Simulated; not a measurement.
The parent structure is CdO in the rock salt structure (space group Fm-3m, No. 225; a = 4.768 Å).

Method: PBE/PAW, no spin-orbit coupling.

One change was made to it. Results:

```json
[
 {"quantity": "band gap", "base": "zero", "after": "zero"},
 {"quantity": "shortest interatomic distance", "base": "238.4 pm", "after": "235.5 pm"}
]
```

**Question.** What was done to the base?
(A) P = 3 GPa
(B) P = 7.5 GPa
(C) P = −1 GPa
(D) P = 5 GPa
(E) P = 0.3 GPa

**Answer.** D, P = 5 GPa. For comparison, the shortest interatomic distance in the other runs: P = 3 GPa gives 236.6 pm; P = 7.5 GPa gives 234.2 pm; P = 0.3 GPa gives 238.2 pm; P = −1 GPa gives 239.0 pm.

Each relaxation kept the symmetry of its starting cell; stability was not tested. A zero or small gap at this level can be the functional's error rather than a property of the material.
